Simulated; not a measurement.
Be on the Si site (Be_Si) (4H silicon carbide host)

Method: PBE, PAW (plane waves to 420 eV). The supercell holds 256 host sites (4×2×2 repeats of a cell of 16 atoms), with a 2×2×1 shifted k-point sampling for the final energies. Site at the start: the Si(h) site. Finite-size correction: monopole term and site-potential alignment. Dielectric constants: PBE linear response of the host. Host gap at this level: 2.22 eV. A cell of this size leaves errors of a few tenths of an eV. PBE underestimates the host's gap, which shifts levels and can delocalise carriers. Spin–orbit coupling is left out. Each state is the lowest found from its start. The neutral state was started without a moment; a triplet of its two holes isn't shown here and could lie lower, which would raise ε(0/−1).

Formation energies E_f are given with the Fermi level at the valence-band maximum. Chemical conditions: C-rich (Δμ(Si) = -0.41 eV, Δμ(Be) = -0.35 eV, bounded by Be2C (Fm-3m); only phases computed here count, gases as isolated molecules at 0 K); Si-rich (Δμ(Si) = 0.00 eV, Δμ(Be) = -0.15 eV, bounded by Be2C (Fm-3m); only phases computed here count, gases as isolated molecules at 0 K). Reference phases: Be: hcp Be, Si: silicon.

Charges with a result: +1, 0, −1, −2. Others weren't obtained, and one of them could lie lower, also by skipping a charge.

| charge | moment (μB) | largest move off a lattice site (Å) | image correction with alignment (eV) | E_f, C-rich (eV) | E_f, Si-rich (eV) |
|---|---|---|---|---|---|
| +1* | fractional | 0.12 | – | – | – |
| 0 | not spin-polarised | 0.19 | 0.00 | 3.62 | 3.82 |
| −1 | 1.0 | 0.14 | 0.17 | 3.81 | 4.02 |
| −2 | not spin-polarised | 0.06 | 0.57 | 4.48 | 4.68 |

* At this level the carrier isn't localised at the defect: at charge +1 holes occupy the valence band. Such a state is shallow or no state of the defect, and this cell gives it no level.

No other site or start that was run ended lower by more than 0.1 eV.

Transition levels above the valence-band maximum: ε(0/−1) = 0.19 eV; ε(−1/−2) = 0.66 eV. On the lower envelope of the bound states, inside the gap: (0/−1) at 0.19 eV; (−1/−2) at 0.66 eV.

Flagged in the runs: a doubtful potential alignment, a host whose relaxation on this sampling wasn't shown to rest.
